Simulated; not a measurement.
Start of a relaxation of (Zn,Mg)(S,Se) alloy cell Mg13Zn3S7Se9 (zinc blende start), prepared with a machine-learned potential:

```yaml
crystal:
  lattice:
    - [-5.82186, 5.82165, 5.82168]
    - [5.82173, -5.82147, 5.82138]
    - [5.82178, 5.82139, -5.82150]
  atoms:
    - { symbol: Mg, position: [0.00272, 0.23927, 0.74087] }
    - { symbol: Mg, position: [0.99993, 0.50133, 0.50083] }
    - { symbol: Mg, position: [0.99010, 0.73671, 0.24894] }
    - { symbol: Mg, position: [0.23652, 0.98727, 0.75040] }
    - { symbol: Mg, position: [0.01169, 0.01068, 0.99755] }
    - { symbol: Mg, position: [0.23805, 0.25062, 0.48716] }
    - { symbol: Zn, position: [0.24218, 0.49312, 0.24974] }
    - { symbol: Mg, position: [0.48893, 0.75062, 0.74794] }
    - { symbol: Zn, position: [0.24982, 0.74807, 0.99163] }
    - { symbol: Mg, position: [0.49800, 0.99402, 0.49672] }
    - { symbol: Mg, position: [0.49971, 0.26401, 0.26234] }
    - { symbol: Mg, position: [0.75236, 0.50382, 0.73820] }
    - { symbol: Mg, position: [0.50964, 0.51351, 0.01495] }
    - { symbol: Zn, position: [0.75727, 0.74836, 0.49946] }
    - { symbol: Mg, position: [0.75955, 0.99771, 0.26162] }
    - { symbol: Mg, position: [0.76356, 0.26251, 0.01305] }
    - { symbol: Se, position: [0.24715, 0.50512, 0.00733] }
    - { symbol: S, position: [0.24402, 0.74564, 0.75221] }
    - { symbol: Se, position: [0.24532, 0.99942, 0.50024] }
    - { symbol: Se, position: [0.49797, 0.24916, 0.00072] }
    - { symbol: S, position: [0.24816, 0.25816, 0.24805] }
    - { symbol: Se, position: [0.49825, 0.49885, 0.74939] }
    - { symbol: Se, position: [0.50113, 0.73610, 0.48988] }
    - { symbol: Se, position: [0.75326, 0.99964, 0.00279] }
    - { symbol: Se, position: [0.49434, 0.99610, 0.23990] }
    - { symbol: Se, position: [0.75342, 0.25129, 0.74963] }
    - { symbol: S, position: [0.75426, 0.50958, 0.49679] }
    - { symbol: Se, position: [0.00860, 0.75294, 0.00195] }
    - { symbol: S, position: [0.75509, 0.75169, 0.26319] }
    - { symbol: S, position: [0.98874, 0.98871, 0.73853] }
    - { symbol: S, position: [0.99893, 0.25332, 0.49997] }
    - { symbol: S, position: [0.01134, 0.50264, 0.25802] }
```

All values below come from PBE (plane waves to 420 eV, PAW). No spin–orbit coupling. Its k-point mesh 3×3×3, Fermi–Dirac width 0.01 eV.

Held fixed: nothing of the cell; free forces relaxed under 0.03 eV/Å.

### Question
What does it relax into, and how much energy is released?

### Answer
The energy falls by 0.039 eV, and the end has space group P1.

```yaml
crystal:
  lattice:
    - [-5.81499, 5.81349, 5.81446]
    - [5.81476, -5.80937, 5.81012]
    - [5.81694, 5.81132, -5.81034]
  atoms:
    - { symbol: Mg, position: [0.00172, 0.24007, 0.74025] }
    - { symbol: Mg, position: [0.99993, 0.49949, 0.50133] }
    - { symbol: Mg, position: [0.99493, 0.73861, 0.24964] }
    - { symbol: Mg, position: [0.24009, 0.98923, 0.75141] }
    - { symbol: Mg, position: [0.00873, 0.00894, 0.99619] }
    - { symbol: Mg, position: [0.23927, 0.25074, 0.48889] }
    - { symbol: Zn, position: [0.24386, 0.49580, 0.24979] }
    - { symbol: Mg, position: [0.49093, 0.75121, 0.75073] }
    - { symbol: Zn, position: [0.24930, 0.74832, 0.99376] }
    - { symbol: Mg, position: [0.49529, 0.99305, 0.49466] }
    - { symbol: Mg, position: [0.49949, 0.26415, 0.26004] }
    - { symbol: Mg, position: [0.75255, 0.50502, 0.73967] }
    - { symbol: Mg, position: [0.50854, 0.51207, 0.01421] }
    - { symbol: Zn, position: [0.75605, 0.74780, 0.49967] }
    - { symbol: Mg, position: [0.75759, 0.99729, 0.26031] }
    - { symbol: Mg, position: [0.76210, 0.26007, 0.01069] }
    - { symbol: Se, position: [0.24658, 0.50306, 0.00477] }
    - { symbol: S, position: [0.24361, 0.74473, 0.75312] }
    - { symbol: Se, position: [0.24468, 0.99918, 0.50049] }
    - { symbol: Se, position: [0.49950, 0.25050, 0.00169] }
    - { symbol: S, position: [0.24702, 0.25876, 0.24728] }
    - { symbol: Se, position: [0.49819, 0.49929, 0.75007] }
    - { symbol: Se, position: [0.50087, 0.73840, 0.49285] }
    - { symbol: Se, position: [0.75392, 0.00026, 0.00415] }
    - { symbol: Se, position: [0.49497, 0.99804, 0.24132] }
    - { symbol: Se, position: [0.75211, 0.25059, 0.74722] }
    - { symbol: S, position: [0.75468, 0.50915, 0.49674] }
    - { symbol: Se, position: [0.00732, 0.75377, 0.00117] }
    - { symbol: S, position: [0.75673, 0.75091, 0.26324] }
    - { symbol: S, position: [0.99041, 0.98904, 0.73805] }
    - { symbol: S, position: [0.99828, 0.25151, 0.49852] }
    - { symbol: S, position: [0.01077, 0.50096, 0.25811] }
```
